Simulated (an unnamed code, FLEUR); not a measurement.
A FLEUR input for a self-consistent single point of SrZnSbF (P4/nmm, 8 atoms in the cell) (DFT, LDA (Perdew-Zunger), all-electron FLAPW (FLEUR), scalar-relativistic valence):

Input of the input generator:

```
scf SrZnSbF
&input film=f /
8.0643098608 0.0000000000 0.0000000000
0.0000000000 8.0643098608 0.0000000000
0.0000000000 0.0000000000 17.5492005488
1.0
1.0 1.0 1.0

8
38 0.0000000000 0.5000000000 0.8601000000
38 0.5000000000 0.0000000000 0.1399000000
30 0.5000000000 0.5000000000 0.5000000000
30 0.0000000000 0.0000000000 0.5000000000
51 -0.0000000000 0.5000000000 0.3209800000
51 0.5000000000 -0.0000000000 0.6790200000
9 0.5000000000 0.5000000000 -0.0000000000
9 0.0000000000 0.0000000000 -0.0000000000

&comp jspins=1 /
&exco xctyp='pz' /
&kpt div1=5 div2=5 div3=3 /
&end /
```

```xml
<?xml version="1.0" encoding="UTF-8" standalone="no"?>
<fleurInput fleurInputVersion="0.39">
   <comment>
      scf SrZnSbF                                                                                         
   </comment>
   <calculationSetup>
      <cutoffs Kmax="4.1" Gmax="12.3" GmaxXC="12.3" numbands="0"/>
      <scfLoop itmax="60" minDistance="0.00001" maxIterBroyd="25" imix="Anderson" alpha="0.05" precondParam="0.0" spinf="2.0"/>
      <coreElectrons ctail="T" frcor="F" kcrel="0" coretail_lmax="0"/>
      <xcFunctional name="pz" relativisticCorrections="F"/>
      <magnetism jspins="1"/>
      <soc l_soc="F" theta="0.0" phi="0.0" spav="F"/>
      <expertModes spex="0" secvar="F"/>
      <geometryOptimization l_f="T" forcealpha="1.0" forcemix="BFGS" epsdisp="0.00001" epsforce="0.00001"/>
      <ldaU l_linMix="F" mixParam="0.05" spinf="1.0"/>
   </calculationSetup>
   <cell>
      <bzIntegration valenceElectrons="88.0" mode="gauss" fermiSmearingEnergy="0.00499791">
         <kPointListSelection listName="default-1"/>
         <!-- k-points included here -->
         <xi:include xmlns:xi="http://www.w3.org/2001/XInclude" href="kpts.xml"> </xi:include>
      </bzIntegration>
      <!-- symmetry operations included here -->
      <xi:include xmlns:xi="http://www.w3.org/2001/XInclude" href="sym.xml"> </xi:include>
      <bulkLattice scale="1.0">
         <bravaisMatrix>
            <row-1>    8.0643098607999999     0.0000000000000000     0.0000000000000000</row-1>
            <row-2>    0.0000000000000000     8.0643098607999999     0.0000000000000000</row-2>
            <row-3>    0.0000000000000000     0.0000000000000000    17.5492005487999982</row-3>
         </bravaisMatrix>
      </bulkLattice>
   </cell>
   <atomSpecies>
      <species name="Strontium (Sr)" element="Sr" atomicNumber="38">
         <mtSphere radius="2.63" gridPoints="925" logIncrement="0.014"/>
         <atomicCutoffs lmax="10" lnonsphr="8"/>
         <electronConfig flipSpins="F">
            <coreConfig>(1s1/2) (2s1/2) (2p1/2) (2p3/2) (3s1/2) (3p1/2) (3p3/2) (3d3/2) (3d5/2)</coreConfig>
            <valenceConfig>(4s1/2) (4p1/2) (4p3/2) (5s1/2)</valenceConfig>
         </electronConfig>
         <energyParameters s="5" p="5" d="4" f="4"/>
         <lo type="SCLO" l="0" n="4" eDeriv="0"/>
         <lo type="SCLO" l="1" n="4" eDeriv="0"/>
      </species>
      <species name="Zinc (Zn)" element="Zn" atomicNumber="30">
         <mtSphere radius="2.38" gridPoints="839" logIncrement="0.015"/>
         <atomicCutoffs lmax="10" lnonsphr="8"/>
         <electronConfig flipSpins="F">
            <coreConfig>(1s1/2) (2s1/2) (2p1/2) (2p3/2) (3s1/2) (3p1/2) (3p3/2)</coreConfig>
            <valenceConfig>(4s1/2) (3d3/2) (3d5/2)</valenceConfig>
         </electronConfig>
         <energyParameters s="4" p="4" d="3" f="4"/>
         <lo type="HELO" l="2" n="4" eDeriv="0"/>
      </species>
      <species name="Antimony (Sb)" element="Sb" atomicNumber="51">
         <mtSphere radius="2.38" gridPoints="839" logIncrement="0.015"/>
         <atomicCutoffs lmax="10" lnonsphr="8"/>
         <electronConfig flipSpins="F">
            <coreConfig>(1s1/2) (2s1/2) (2p1/2) (2p3/2) (3s1/2) (3p1/2) (3p3/2) (4s1/2) (3d3/2) (3d5/2) (4p1/2) (4p3/2)</coreConfig>
            <valenceConfig>(5s1/2) (4d3/2) (4d5/2) (5p1/2) (5p3/2)</valenceConfig>
            <stateOccupation state="(5p1/2)" spinUp="0.5" spinDown="0.5"/>
            <stateOccupation state="(5p3/2)" spinUp="1.0" spinDown="1.0"/>
         </electronConfig>
         <energyParameters s="5" p="5" d="5" f="4"/>
         <lo type="SCLO" l="2" n="4" eDeriv="0"/>
      </species>
      <species name="Fluorine (F)" element="F" atomicNumber="9">
         <mtSphere radius="1.59" gridPoints="563" logIncrement="0.019"/>
         <atomicCutoffs lmax="6" lnonsphr="4"/>
         <electronConfig flipSpins="F">
            <coreConfig>(1s1/2)</coreConfig>
            <valenceConfig>(2s1/2) (2p1/2) (2p3/2)</valenceConfig>
            <stateOccupation state="(2p1/2)" spinUp="0.8333333333333" spinDown="0.8333333333333"/>
            <stateOccupation state="(2p3/2)" spinUp="1.6666666666667" spinDown="1.6666666666667"/>
         </electronConfig>
         <energyParameters s="2" p="2" d="3" f="4"/>
      </species>
   </atomSpecies>
   <atomGroups>
      <atomGroup species="Strontium (Sr)">
         <relPos label="                   1">-1.000/4.000 1.000/4.000 -.1399000000</relPos>
         <relPos label="                   2">1.000/4.000 -1.000/4.000 .1399000000</relPos>
         <force calculate="T" relaxXYZ="TTT"/>
      </atomGroup>
      <atomGroup species="Zinc (Zn)">
         <relPos label="                   3">1.000/4.000 1.000/4.000 1.000/2.000</relPos>
         <relPos label="                   4">-1.000/4.000 -1.000/4.000 1.000/2.000</relPos>
         <force calculate="T" relaxXYZ="TTT"/>
      </atomGroup>
      <atomGroup species="Antimony (Sb)">
         <relPos label="                   5">-1.000/4.000 1.000/4.000 .3209800000</relPos>
         <relPos label="                   6">1.000/4.000 -1.000/4.000 -.3209800000</relPos>
         <force calculate="T" relaxXYZ="TTT"/>
      </atomGroup>
      <atomGroup species="Fluorine (F)">
         <relPos label="                   7">1.000/4.000 1.000/4.000 .0000000000</relPos>
         <relPos label="                   8">-1.000/4.000 -1.000/4.000 .0000000000</relPos>
         <force calculate="T" relaxXYZ="TTT"/>
      </atomGroup>
   </atomGroups>
   <output dos="F" band="F" slice="F">
      <checks vchk="F" cdinf="F"/>
      <bandDOS minEnergy="-.5*Htr" maxEnergy="0.5*Htr" sigma="0.015" storeEVData="T"/>
      <vacuumDOS vacdos="F" integ="F" star="F" nstars="0" locx1="0.0" locy1="0.0" locx2="0.0" locy2="0.0" nstm="0" tworkf="0.0"/>
      <unfoldingBand unfoldBand="F" supercellX="1" supercellY="1" supercellZ="1"/>
      <plotting iplot="0" polar="F">
         <plot TwoD="T" vec1="  1.0  0.0  0.0" vec2="  0.0  1.0  0.0" vec3="  0.0  0.0  1.0" zero="  0.0  0.0  0.0" file="plot"/>
      </plotting>
      <chargeDensitySlicing numkpt="0" minEigenval="0.0" maxEigenval="0.0" nnne="0" pallst="F"/>
      <specialOutput eonly="F"/>
      <magneticCircularDichroism mcd="F" energyLo="-10.0" energyUp="0.0"/>
   </output>
  <!-- We include the file relax.xml here to enable relaxations (see documentation) -->
  <xi:include xmlns:xi="http://www.w3.org/2001/XInclude" href="relax.xml"> <xi:fallback/> </xi:include>
</fleurInput>
```

Problem. Write the same calculation as an input for the unnamed code.

Solution. One input that does it (others would too):

Unnamed-code input:
```yaml
# SrZnSbF
crystal:
  lattice:
    - [4.267449, 0.000000, 0.000000]
    - [0.000000, 4.267449, 0.000000]
    - [0.000000, 0.000000, 9.286637]
  atoms:
    - { symbol: Sr, position: [0.000000, 0.500000, 0.860100] }
    - { symbol: Sr, position: [0.500000, 0.000000, 0.139900] }
    - { symbol: Zn, position: [0.500000, 0.500000, 0.500000] }
    - { symbol: Zn, position: [0.000000, 0.000000, 0.500000] }
    - { symbol: Sb, position: [0.000000, 0.500000, 0.320980] }
    - { symbol: Sb, position: [0.500000, 0.000000, 0.679020] }
    - { symbol: F, position: [0.500000, 0.500000, 0.000000] }
    - { symbol: F, position: [0.000000, 0.000000, 0.000000] }
kpoints:
  mp_grid:
    grid: [5, 5, 3]
hamiltonian:
  xc: lda
  pseudopotentials:
    paw: { folder: ./paw }
    kind: paw
scf:
  occupations:
    method: gaussian
    width: 0.01 Ry
output:
  forces: true
  eigenvalues: true
  stress: true
```

Basis settings and potentials, where a program has them, do not carry over. This input uses DFT, LDA (PW92), plane waves, PAW files made with PBE. LDA parametrisations can differ slightly between programs. The width in Ry is rounded to four decimals.

The starting cell comes from a database of computed structures (which also holds hypothetical and non-ambient phases and stackings), without a prior relaxation at this level. For this run, on top of that: lattice scaled by 0.98.
